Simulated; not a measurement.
Base system: WC (space group P-6m2, No. 187; a = 2.913 Å, c = 2.836 Å; relaxed with 0.1 eV smearing). Axes: x lies along a and z along c of the hexagonal cell.

All numbers come from r2SCAN/PAW, scalar-relativistic without spin-orbit coupling, earlier PAW set.

Strains are applied to the cell and any free atomic positions relax; under stress the whole cell relaxes.

One change was made to it. Results:

The shortest interatomic distance hardly moves (from 2.200 Å in the base to 2.199 Å); the energy is nearly the same.

**Question.** What was done to the base?
(A) isotropic strain +5.47 %
(B) uniaxial stress, 0.5 GPa compression along x
(C) isotropic strain −0.52 %
(D) isotropic strain −0.59 %

**Answer.** B, uniaxial stress, 0.5 GPa compression along x. For comparison, the energy relative to the base in the other runs: isotropic strain −0.52 % gives +3.3 meV/atom; isotropic strain +5.47 % gives +0.299 eV/atom; isotropic strain −0.59 % gives +4.2 meV/atom.

Beyond what the load breaks, stability against distortions was not tested. The final runs are not spin-polarised.
